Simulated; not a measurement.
Consider AlP in the zinc blende structure (space group F-43m, No. 216; a = 5.479 Å). Axes: x, y, z lie along the cube axes.

The values are results of r2SCAN (plane waves to 500 eV, PAW, no SOC), not measurements.

Strains are applied to the cell and any free atomic positions relax; under biaxial strain the out-of-plane vector relaxes too.

One change was made to it. Results:

The pressure (mean of the normal stresses, compression positive) goes from zero to 1.33 GPa; the valence-band top at Γ (three highest levels, from the VBM) changes from 0.00, 0.00, 0.00 eV to 0.00, 0.00, -0.13 eV.

**Question.** What was done to the base?
A. biaxial strain −2.27 %, plane normal [001], relaxed out of plane
B. biaxial strain −0.96 %, plane normal [111], relaxed out of plane
C. strain tensor (xx, yy, zz, yz, xz, xy) = (−0.44, −2.39, −1.50, +0.66, +0.74, −2.49) %

**Answer.** B, biaxial strain −0.96 %, plane normal [111], relaxed out of plane. For comparison, the valence-band top at Γ in the other runs: strain tensor (xx, yy, zz, yz, xz, xy) = (−0.44, −2.39, −1.50, +0.66, +0.74, −2.49) % gives 0.00, -0.32, -0.51 eV; biaxial strain −2.27 %, plane normal [001], relaxed out of plane gives 0.00, 0.00, -0.24 eV.

The levels and masses belong to the bands next to the band gap. Whether these cells are dynamically stable was not tested.

The program is a first-principles code.
